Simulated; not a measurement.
Given:

End structure of I on the 1x1 (100) surface of rock-salt TiC (cut with top plane C + Ti), one in a 1x1 cell, started at the site 'top Ti':

```
CELL_PARAMETERS angstrom
      3.06391     0.00000     0.00000
      0.00000     3.06391     0.00000
      0.00000     0.00000    25.50000
ATOMIC_POSITIONS crystal
  C  0.00000 0.00000 0.37102
  Ti 0.50000 0.50000 0.37574
  C  0.50000 0.50000 0.45751
  Ti 0.00000 0.00000 0.45820
  C  0.00000 0.00000 0.54241
  Ti 0.50000 0.50000 0.54220
  C  0.50000 0.50000 0.62820
  Ti 0.00000 0.00000 0.62525
  I  0.00000 0.00000 0.75103
```

Model: 9-atom slab, 6.6 Å thick at the start under the adsorbate (thin: gaps and levels are the slab's own), 10x10x1 mesh, Fermi-Dirac 0.1 eV, dipole correction, 4 atoms held, the rest relaxed; symmetry of the start imposed; no spin, no spin-orbit, no U, no dispersion correction. At the end the nearest surface atom is Ti, 3.21 Å away, but the neighbouring I atoms are closer still, at 3.06 Å: the values are those of a dense iodine layer, not of a lone adsorbed atom. In PBE it is, or lies within 0.03 eV of, the lowest of the starts that converged.

A negative adsorption energy means that the adsorbate is more stable on the surface than in its reference.

Task: Estimate the change of the work function that PBE returns for this input.

Result: 0.000 eV

Task: Estimate the adsorption energy against ½ I2(g) that PBE returns for this input.

Result: -92 meV

Task: What is the computed change of the step from the bottom to the top vacuum level, against the clean slab (PBE)?

Result: -0.039 eV. The work function of the top face doesn't follow this step, since the Fermi level of so thin a slab shifts against the bottom vacuum level by about as much.

Task: Estimate the work function of the top face that PBE returns for this input.

Result: 4.45 eV
